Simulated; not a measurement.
We consider wurtzite ZnTe (metastable phase), described by PBE (PAW).

Numerical settings: plane-wave cutoff 520 eV, 12×12×6 k mesh (along the axes of the cell as run), Fermi–Dirac smearing 0.01 eV, scalar-relativistic PAW data made under PBE.

Shape and atoms are relaxed at each volume.

Pressure at four volumes; x = ln(V/29.523 Å³). One pressure is withheld.

```json
[
 {"V (Å³/atom)": "28.342", "x": "-0.0408", "P (GPa)": "?"},
 {"V (Å³/atom)": "28.933", "x": "-0.0202", "P (GPa)": "0.89"},
 {"V (Å³/atom)": "29.523", "x": "0.0000", "P (GPa)": "-0.02"},
 {"V (Å³/atom)": "30.704", "x": "0.0392", "P (GPa)": "-1.55"}
]
```

Task: Pass a parabola P(x) through the three rows shown, estimate the bulk modulus and its pressure derivative near zero pressure, and predict the withheld pressure.

Result: Slopes between the rows: (-0.02 − (0.89))/(0.0000 − (-0.0202)) = -45.05 and (-1.55 − (-0.02))/(0.0392 − (0.0000)) = -39.03 GPa. Their difference over the span 0.0594 is c = 6.02/0.0594 = 101.3 GPa, so P(x) = 0.89 + (-45.05)(x − (-0.0202)) + 101.3 (x − (-0.0202))(x − (0.0000)). At the middle row B = −dP/dx = −[-45.05 + 101.3 × 0.0202] = 43.0 GPa, and B′ = dB/dP = 2c/B = 4.7. At x = -0.0408 the parabola gives 1.90 GPa; the run gives 1.90 GPa. The Birch–Murnaghan fit to the energies at all volumes has B0 = 42.9 GPa and B′ = 4.6.

Note: the volume lies 7 % above that of the published cell; the bulk modulus comes from volumes at which shape and atoms were relaxed.

Spin–orbit coupling is not included.
